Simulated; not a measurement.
Consider a periodic stack without vacuum, rock-salt TiN (1 1 0) on monoclinic HfO2 (0 1 0), half a monolayer of La at both interfaces (film strained to the substrate, faces as cut): substrate slab Hf20O44, film N24Ti24La4, surface cells [[0, -1], [2, -1]] and [[1, 1], [0, 4]], film strained by +2.8 and +3.8 %, faces O/O and NTi/NTi as cut (like faces can put a slab off its formula). Its start:

```xyz
116
Lattice="5.3525 0.0000 0.0256 7.0850 10.1766 0.0451 3.4915 1.3019 27.9062" Properties=species:S:1:pos:R:3 pbc="T T T"
Hf     4.6443     3.6147     2.1628
Hf    10.7211     8.7582     2.3496
Hf     2.3287     1.3875     1.4571
Hf     7.0092     5.9849     1.6364
Hf     4.6797     1.3699     4.7672
Hf     5.5400     6.5093     4.7868
Hf     7.3281     3.6931     4.2391
Hf     8.1474     8.7512     4.2864
O      5.7216     4.9613     3.3808
O     11.7661     9.8529     3.6652
O      1.0857     0.3510     5.3415
O      7.2765     5.4123     5.3977
O      3.7267     0.0265     0.8232
O      5.7750     4.6279     0.7404
O      8.3315     4.7501     2.7278
O      8.9861     9.8329     2.7079
O      6.4173     0.9467     0.1161
O      5.9307     7.5608     0.7811
O      6.1989     2.4202     2.8974
O      6.8972     7.3904     3.2139
O      3.4818     2.2361     3.2696
O      9.6114     7.4439     3.4432
O      3.4702     2.9646     0.6232
O      8.2914     6.4026     0.1976
Hf     4.5587     3.6818     7.2890
Hf    10.7763     8.7514     7.3592
Hf     1.9803     1.4175     6.8301
Hf     8.1966     6.4856     6.9164
Hf     4.5473     1.3546     9.9061
Hf    10.8559     6.5038     9.9915
Hf     7.1748     3.6932     9.4054
Hf     8.1128     8.8541     9.4556
O      5.4812     4.7711     8.7656
O     11.6833     9.8090     8.8575
O     13.3529    10.5140    10.6814
O      7.1760     5.3605    10.6103
O      3.7308     0.3476     6.2089
O      4.5482     5.4059     6.1485
O      8.1936     4.7409     7.9960
O      9.0538     9.8539     8.0200
O      5.8838     2.8482     5.6965
O      6.7429     7.8768     5.8918
O      5.9816     2.2822     8.2611
O      6.9198     7.3821     8.4748
O      3.3190     2.2801     8.3907
O      9.5987     7.3715     8.4497
O      3.1976     2.7987     5.7427
O      9.3936     7.9146     5.8751
Hf     4.4972     3.6150    12.3879
Hf    10.2731     8.8691    12.5736
Hf     7.2145     1.6033    12.0915
Hf     8.1560     6.4060    12.0963
O     10.5941    10.5395    11.4118
O      9.8787     5.4315    11.4275
O      8.4425     4.8786    13.4527
O      8.7822    10.2545    13.3770
O      5.7717     2.7773    10.9080
O      6.4624     7.7013    11.5015
O      6.1077     2.9975    13.4558
O      5.8995     8.9927    14.2197
O      3.4062     2.2378    13.4170
O      8.8685     7.6319    13.5360
O      3.1370     2.8785    10.8842
O      9.2203     7.8496    10.9262
N      9.5832     5.0026    17.6201
N     11.4626     7.5874    17.6513
N     13.2232    10.0777    17.5710
N      7.8291     2.5012    17.5173
N      5.1607     2.4610    18.9795
N      6.9343     5.0257    18.9958
N      8.7594     7.5559    19.0135
N     10.5275    10.1161    19.0215
N      7.8409     2.4625    20.4504
N      9.6163     5.0158    20.4744
N     11.4045     7.5658    20.4940
N     13.1766    10.1132    20.4952
N     10.4746    10.0974    21.9845
N      5.1625     2.4642    21.9223
N      6.9344     5.0142    21.9334
N      8.7151     7.5678    21.9688
N     13.1489    10.1017    23.4546
N      7.8319     2.4659    23.4071
N      9.6029     4.9984    23.4155
N     11.3642     7.5657    23.4445
N      8.6372     7.5070    24.8808
N     10.4463    10.1199    24.9185
N      5.1453     2.4545    24.7254
N      6.9370     5.0142    24.8325
Ti     8.6941     3.7288    18.9475
Ti    10.5209     6.2884    18.9705
Ti    12.3533     8.8449    18.9875
Ti     6.9789     1.2043    18.9038
Ti     5.9680     3.7785    17.7586
Ti     7.8525     6.2805    17.7750
Ti     9.7444     8.7983    17.8047
Ti     4.3146     1.2023    17.7135
Ti     6.9520     1.2011    21.8746
Ti     8.7263     3.7376    21.8834
Ti    10.4972     6.2937    21.9059
Ti    12.2792     8.8330    21.9266
Ti     4.2878     1.1983    20.5007
Ti     6.0478     3.7416    20.5112
Ti     7.8347     6.2932    20.5276
Ti     9.6197     8.8390    20.5554
Ti    12.2723     8.8104    24.6929
Ti    13.9635    11.4061    24.6824
Ti     8.7605     3.6857    24.6446
Ti    10.4499     6.2848    24.6525
Ti     9.5801     8.8360    23.5155
Ti     4.2512     1.1677    23.4393
Ti     6.0558     3.7523    23.4419
Ti     7.8054     6.2800    23.4348
La    13.2279     9.0569    15.1227
La     7.7620     3.3787    15.0690
La     8.9493     0.3391    27.4090
La    12.9973     6.1549    26.9964
```

The start was prepared with a machine-learned potential, and the result is one local minimum, with the in-plane cell held and forces under 0.04 eV/Å; the film can end far from its bulk form.

Method: PBE (plane waves to 420 eV, PAW). Scalar-relativistic, without spin–orbit coupling; the runs are not spin-polarised; PBE gaps are too small against experiment. Its k-point mesh 6×3×1, Fermi–Dirac width 0.05 eV.

Problem. Predict the relaxed interface.

Solution. 
```
Quantity                                                                                   Result
--------------------------------------------------------------------------------  ---------------
interface area                                                                            54.5 Å²
period                                                                                    27.71 Å
gaps between the outermost planes at the two interfaces                           0.30 and 0.53 Å
Hf–La contacts across the interfaces within 1.22 times the sum of covalent radii  16, mean 3.88 Å
La–O contacts across the interfaces within 1.22 times the sum of covalent radii   13, mean 2.40 Å
O–Ti contacts across the interfaces within 1.22 times the sum of covalent radii    1, mean 2.58 Å
```
